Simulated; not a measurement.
Start from Mg2Si (space group Fm-3m, No. 225; a = 6.338 Å). Axes: x, y, z lie along the cube axes.

Calculations: r2SCAN (PAW, spin-orbit coupling left out).

A first run, uniaxial strain ε_zz = +1.50 %, gives secant values C11 ≈ 120 GPa and C12 ≈ 22 GPa from its stress. A second run applies biaxial strain +2.41 %, plane normal [001], relaxed out of plane.

Problem. What does linear elasticity predict for −ε⊥/ε∥ in the second run, and what does the run give?

Solution. Linear elasticity: 2 C12/C11 = 0.37. The run gives 0.34; any difference comes from nonlinear terms at these strains and numerical noise.

Stability against distortions was not tested.
